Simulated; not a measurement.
Structures of equal composition on the (000-1) surface of wurtzite CdSe (Se plane on top): 2x2 In adatom at H3; 2x2 In adatom at T4. The slabs share one bottom face, and each structure is named by its start. These are constructed structures in small cells; real faces may alloy, dewet or reconstruct in larger ones, and not all known structures of the face are among them. Slabs of about 15 Å with all that they carry, Fermi-Dirac smearing of 0.025 eV. Bottom of the slabs: H caps. Relaxed from the named starts with such symmetry as they have, on meshes of like density; energies extrapolated to zero smearing; no spin-orbit coupling, no U. Spin-polarised runs, if any, are marked in brackets, and their order is one that fits the cell; the others ran without spin. Where a second, spin-polarised start was run, the lower counts.

Host crystal: wurtzite CdSe, with a band gap (PBE, scalar-relativistic without spin-orbit coupling).

Calculation: PBE (plane waves to 420 eV, PAW).

### Question
Rank these by energy per 1x1 cell (lowest first), as PBE gives it.

### Answer
2x2 In adatom at H3 (0.000 eV [spin, 0.8 μB a cell], no gap over 0.04 eV on the mesh), 2x2 In adatom at T4 (0.024 eV [spin, 1.0 μB a cell], a narrow gap of 0.12 eV by band count)
